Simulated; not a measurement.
The reference is SiC in the zinc blende structure (space group F-43m, No. 216; a = 4.380 Å). Axes: x, y, z lie along the cube axes.

Level of theory: PBE (PAW, without spin-orbit coupling).

Strains are applied to the cell and any free atomic positions relax.

One change was made to it. Results:

The energy goes up by 7.9 meV/atom; the band gap drops by 0.28 eV, from 1.37 eV to 1.09 eV.

Question: Name the change that was made.
A) uniaxial strain ε_zz = −1.00 %
B) uniaxial strain ε_zz = +3.00 %
C) uniaxial strain ε_zz = −2.50 %
D) uniaxial strain ε_zz = −1.50 %

Answer: C, uniaxial strain ε_zz = −2.50 %. For comparison, the band gap in the other runs: uniaxial strain ε_zz = +3.00 % gives 1.25 eV; uniaxial strain ε_zz = −1.50 % gives 1.20 eV; uniaxial strain ε_zz = −1.00 % gives 1.26 eV.

Stability against distortions was not tested.
